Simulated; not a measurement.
Surface energy of the (31-43) surface of hcp Zn in its 1x1 cell, outermost plane spacing 0.10 Å in the ideal cut, worked from total energies, which count from the potentials' own zero.

All values below come from r2SCAN, at the PBE geometry (plane waves to 500 eV, PAW).

Set-up: 36 atoms, 10.2 Å thick at the start (thin: gaps and levels are the slab's own); mesh 7x4x1; 0.1 eV smearing; dipole correction on; single point; on the structure that PBE left under its start's symmetry; no spin, no spin-orbit, no U.

```csv
quantity,value
"slab, Zn36",-119717.2783 eV
"bulk cell, Zn2, on the slab's in-plane mesh",-6651.3216 eV
area of one face,51.558 Å²
```

### Question
What surface energy follows, as the mean over the slab's two faces?

### Answer
the slab holds N = 18 bulk cells, so E(slab) − N·E(bulk) = 6.510 eV. Divided by 2A = 103.12 Å² this is 63.1 meV/Å², and with 1 eV/Å² = 16.02 J/m², γ = 1.01 J/m².
